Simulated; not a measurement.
Take TiN in the rock salt structure (space group Fm-3m, No. 225; a = 4.2476 Å; relaxed with 0.1 eV smearing) as the base. Axes: x, y, z lie along the cube axes.

Level of theory: DFT with PBE, PAW potentials and a 420 eV plane-wave cutoff, without spin-orbit coupling.

For the base:

```
Item               Value
---------------  -------
Pressure         0.0 GPa
Volume per atom  9.58 Å³
```

Modification: tensile biaxial strain of 0.93 % in the plane normal to [001], as in epitaxy on a mismatched substrate; the out-of-plane cell vector and the atoms relax.

**Question.** Predict the new pressure.

**Answer.** The pressure (mean of the normal stresses, compression positive) goes from zero to -3.8 GPa.

**Question.** Estimate the effect on the volume per atom.

**Answer.** The volume per atom rises by 0.14 Å³ to 9.72 Å³.

Stability against distortions was not tested. The base started in Pnma and relaxed to Fm-3m at this level. All final runs are without spin polarisation. An odd electron count without spin: TiN.
